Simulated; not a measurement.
A 64-atom cell of (Al,Ga)As started in the zinc blende structure, site fractions Al 0.875, Ga 0.125, short-range order +0.05 among the nearest mixed sites of the first mixed sublattice (0 is random, a negative value favours unlike neighbours), space group P1 at the end. The mixed sublattice has 32 sites.

The mixing enthalpy is taken against the end members in the zinc blende type, relaxed in the same cell and mesh.

All values below come from PBE (plane waves to 420 eV, PAW). Spin–orbit coupling is left out; PBE gaps are too small against experiment. Its k-point mesh 2×2×2 shifted by 0.5, 0.5, 0.5, Fermi–Dirac width 0.01 eV.

```csv
cell,energy at zero smearing (eV)
AlAs,-172627.674
GaAs,-276475.429
Al7GaAs8,-185608.568
```

Problem. Work out the mixing enthalpy per mixed site and the interaction parameter Ω of a regular solution.

Solution. With x = 4/32 of the second end member, ΔH = [-185608.568 − 28/32 × (-172627.674) − 4/32 × (-276475.429)] / 32 = 2.4 meV against the separate end members. Ω = ΔH / x(1 − x) = 22 meV.
